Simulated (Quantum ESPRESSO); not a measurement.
**Worked example: self-consistent single point of Y (P6_3/mmc, 2 atoms in the cell) in Quantum ESPRESSO**

Level of theory: LDA (PZ), GBRV 1.5 ultrasoft (LDA) pseudopotentials (plane waves; Quantum ESPRESSO).

Input as run:

```fortran
&CONTROL
  calculation = 'scf'
  prefix = 'y'
  outdir = './out'
  pseudo_dir = './'
  tprnfor = .true.
  tstress = .true.
/
&SYSTEM
  ibrav = 4
  celldm(1) = 6.7402837822
  celldm(3) = 1.614014135870
  nat = 2
  ntyp = 1
  ecutwfc = 40
  ecutrho = 320
  occupations = 'smearing'
  smearing = 'gaussian'
  degauss = 0.0073499
  nspin = 2
  starting_magnetization(1) = 0.091
/
&ELECTRONS
  conv_thr = 1e-10
  mixing_beta = 0.3
/
ATOMIC_SPECIES
Y     88.9058  y_lda_v1.4.uspp.F.UPF
ATOMIC_POSITIONS {crystal}
Y     0.3333333333    0.6666666667    0.2500000000
Y     0.6666666667    0.3333333333    0.7500000000
K_POINTS {automatic}
11 11 6  0 0 0
```

Output (repeated stretches shortened):

```
     G-vector sticks info
     --------------------
     sticks:   dense  smooth     PW     G-vecs:    dense   smooth      PW
     Sum        1003     499    151                41419    14653    2503

     bravais-lattice index     =            4
     lattice parameter (alat)  =       6.7403  a.u.
     unit-cell volume          =     428.0283 (a.u.)^3
     number of atoms/cell      =            2
     number of atomic types    =            1
     number of electrons       =        22.00
     number of Kohn-Sham states=           15
     kinetic-energy cutoff     =      40.0000  Ry
     charge density cutoff     =     320.0000  Ry
     scf convergence threshold =      1.0E-10
     mixing beta               =       0.3000
     number of iterations used =            8  plain     mixing
     Exchange-correlation=  SLA  PZ   NOGX NOGC
                           (   1   1   0   0   0   0   0)

     crystal axes: (cart. coord. in units of alat)
               a(1) = (   1.000000   0.000000   0.000000 )
               a(2) = (  -0.500000   0.866025   0.000000 )
               a(3) = (   0.000000   0.000000   1.614014 )

     reciprocal axes: (cart. coord. in units 2 pi/alat)
               b(1) = (  1.000000  0.577350 -0.000000 )
               b(2) = (  0.000000  1.154701  0.000000 )
               b(3) = (  0.000000 -0.000000  0.619573 )

     ./y_lda_v1.4.uspp.F.UPF
     Pseudo is Ultrasoft + core correction, Zval = 11.0
     Using radial grid of  885 points,  6 beta functions with:
     Q(r) pseudized with  8 coefficients,  rinner =    1.200   1.200   1.200
                                                       1.200   1.200

     atomic species   valence    mass     pseudopotential
     Y                11.00    88.90580     Y ( 1.00)

     Starting magnetic structure
     atomic species   magnetization
     Y               0.091

     24 Sym. Ops., with inversion, found (12 have fractional translation)

   Cartesian axes

     site n.     atom                  positions (alat units)
         1        Y      tau(   1) = (  -0.0000000   0.5773503   0.4035035  )
         2        Y      tau(   2) = (   0.5000000   0.2886751   1.2105106  )

     number of k points=    64  Gaussian smearing, width (Ry)=  0.0073
                       cart. coord. in units 2pi/alat
        k(    1) = (   0.0000000   0.0000000   0.0000000), wk =   0.0013774
        k(    2) = (   0.0000000   0.0000000   0.1032622), wk =   0.0027548
        k(    3) = (   0.0000000   0.0000000   0.2065244), wk =   0.0027548
   [... 61 lines left out ...]

     Dense  grid:    41419 G-vectors     FFT dimensions: (  40,  40,  64)

     Smooth grid:    14653 G-vectors     FFT dimensions: (  27,  27,  48)

     Initial potential from superposition of free atoms

     starting charge      21.9925, renormalised to      22.0000

     Self-consistent Calculation

     iteration #  1     ecut=    40.00 Ry     beta= 0.30
     Davidson diagonalization with overlap
     ethr =  1.00E-02,  avg # of iterations =  2.0

     Threshold (ethr) on eigenvalues was too large:
     Diagonalizing with lowered threshold

     Davidson diagonalization with overlap
     ethr =  7.85E-05,  avg # of iterations =  3.4

     total energy              =    -185.62785130 Ry
     estimated scf accuracy    <       0.01988950 Ry

     total magnetization       =     0.74 Bohr mag/cell
     absolute magnetization    =     0.74 Bohr mag/cell

     iteration #  2     ecut=    40.00 Ry     beta= 0.30
     Davidson diagonalization with overlap
     ethr =  9.04E-05,  avg # of iterations =  1.0

     total energy              =    -185.63377827 Ry
     estimated scf accuracy    <       0.00902521 Ry

     total magnetization       =     0.65 Bohr mag/cell
     absolute magnetization    =     0.65 Bohr mag/cell

     iteration #  3     ecut=    40.00 Ry     beta= 0.30
     Davidson diagonalization with overlap
     ethr =  4.10E-05,  avg # of iterations =  1.8

     total energy              =    -185.63579117 Ry
     estimated scf accuracy    <       0.00064906 Ry

     total magnetization       =     0.41 Bohr mag/cell
     absolute magnetization    =     0.41 Bohr mag/cell

   [... 7 blocks of this kind left out ...]

     iteration # 11     ecut=    40.00 Ry     beta= 0.30
     Davidson diagonalization with overlap
     ethr =  1.74E-11,  avg # of iterations =  4.6

     total energy              =    -185.63662098 Ry
     estimated scf accuracy    <          5.0E-09 Ry

     total magnetization       =     0.00 Bohr mag/cell
     absolute magnetization    =     0.00 Bohr mag/cell

     iteration # 12     ecut=    40.00 Ry     beta= 0.30
     Davidson diagonalization with overlap
     ethr =  1.74E-11,  avg # of iterations =  3.1

     Magnetic moment per site  (integrated on atomic sphere of radius R)
     atom   1 (R=0.409)  charge=  9.5828  magn= -0.0000
     atom   2 (R=0.409)  charge=  9.5828  magn= -0.0000

     End of self-consistent calculation

     Number of k-points >= 100: set verbosity='high' to print the bands.

     the Fermi energy is     9.6991 ev

!    total energy              =    -185.63662098 Ry
     estimated scf accuracy    <          4.1E-11 Ry
     smearing contrib. (-TS)   =      -0.00135646 Ry
     internal energy E=F+TS    =    -185.63526452 Ry

     The total energy is F=E-TS. E is the sum of the following terms:
     one-electron contribution =     -39.97345178 Ry
     hartree contribution      =      25.74015355 Ry
     xc contribution           =     -54.55617469 Ry
     ewald contribution        =    -116.84579160 Ry

     total magnetization       =    -0.00 Bohr mag/cell
     absolute magnetization    =     0.00 Bohr mag/cell

     convergence has been achieved in  12 iterations

     Forces acting on atoms (cartesian axes, Ry/au):

     atom    1 type  1   force =     0.00000000    0.00000000    0.00000000
     atom    2 type  1   force =     0.00000000   -0.00000000    0.00000000

     Total force =     0.000000     Total SCF correction =     0.000000

          total   stress  (Ry/bohr**3)                   (kbar)     P=      -25.85
  -0.00012695   0.00000000   0.00000000          -18.68        0.00        0.00
   0.00000000  -0.00012695   0.00000000            0.00      -18.68        0.00
   0.00000000   0.00000000  -0.00027325            0.00        0.00      -40.20

   JOB DONE.
```

The run converged in 12 iterations.

The starting cell comes from a database of computed structures (which also holds hypothetical and non-ambient phases and stackings), without a prior relaxation at this level. Its lattice was rescaled by a random factor within 2.5 % of one. The starting moments vanished: the run ended non-magnetic.

Cost on one core of a shared machine: roughly 80 s.
